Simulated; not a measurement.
**WS2: uniaxial strain ε_xx = −0.60 %**

Consider WS$_{2}$ (space group P6_3/mmc, No. 194; a = 3.1147 Å, c = 11.7724 Å; layered, stacked along the Cartesian z axis). Axes: x lies along a and z along c of the hexagonal cell.

Now apply this change: uniaxial strain ε_xx = −0.60 %, all other strain components held at zero; the atoms relax in the strained cell.

All numbers come from PBEsol-D3(BJ), PAW, 420 eV (without spin-orbit coupling). Settings: 12×12×3 k-points, 0.05 eV Fermi–Dirac smearing.

| quantity | base | changed | shift |
|---|---|---|---|
| volume per atom | 16.48 Å³ | 16.39 Å³ | -0.099 Å³ |
| energy relative to the base (free energy F) | 0 meV/atom | +0.5 meV/atom | +0.5 meV/atom |
| pressure (mean of the normal stresses, compression positive) | 0.00 GPa | 0.70 GPa | +0.70 GPa |
| band gap | 0.65 eV | 0.64 eV | -0.01 eV |
| gap character | – | indirect, Γ → Σ₀–Γ (44 % along) | – |
| smallest direct gap | 1.92 eV | 1.96 eV | +0.04 eV |
| electron mass | 0.39 mₑ along c, 0.46 mₑ across (off the special points) | 0.44 mₑ along x, 0.47 mₑ along y, 0.38 mₑ along z (off the special points) | – |
| hole mass | 0.96 mₑ along c, 0.46 mₑ across (at Γ) | 0.49 mₑ along x, 0.45 mₑ along y, 0.93 mₑ along z (at Γ) | – |
| valence-band top at Γ (three highest levels, from the VBM) | 0.00, -1.26, -1.60 eV | 0.00, -1.26, -1.63 eV | – |
| stress (xx, yy, zz, yz, xz, xy; compression positive) | – | (1.70, 0.32, 0.08, 0.00, 0.00, 0.00) GPa | – |

With W present, leaving out spin-orbit coupling can change the band edges. Effective masses come from finite differences of ±0.01 Å⁻¹. No phonon test of stability was made. Labels are those of the standard path for the cell's own space group.
